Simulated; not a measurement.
# Li2O2 (P6₃/mmc, No. 194, 8 atoms in the cell; start mp-558312)

Computed with LDA (PAW).

Run with plane-wave cutoff 500 eV, 18×18×6 k mesh (along the axes of the cell as run), gaussian smearing 0.02 eV, scalar-relativistic PAW data made under PBE.

Cell (relaxed at this level):

```xyz
8
Lattice="3.2179 0.0000 0.0000 -1.6089 2.7868 0.0000 0.0000 0.0000 7.6068" Properties=species:S:1:pos:R:3 pbc="T T T"
Li     0.0000     1.8578     6.8463
Li     1.6089     0.9289     0.7605
Li     1.6089     0.9289     3.0429
Li     0.0000     1.8578     4.5639
O      0.0000     1.8578     1.1663
O      1.6089     0.9289     6.4405
O      1.6089     0.9289     4.9697
O      0.0000     1.8578     2.6371
```

```json
{
  "band_gap": "1.98 eV (on the SCF k mesh)"
}
```

Note: the relaxation could not lower the start's symmetry, so the cell can be a saddle point above a distorted one.

Computed values are for the static lattice.

Computing time: roughly 60 core-seconds.

A start named mp-… is a Materials Project structure, which need not be a measured phase.

The program is a code for electronic structure.
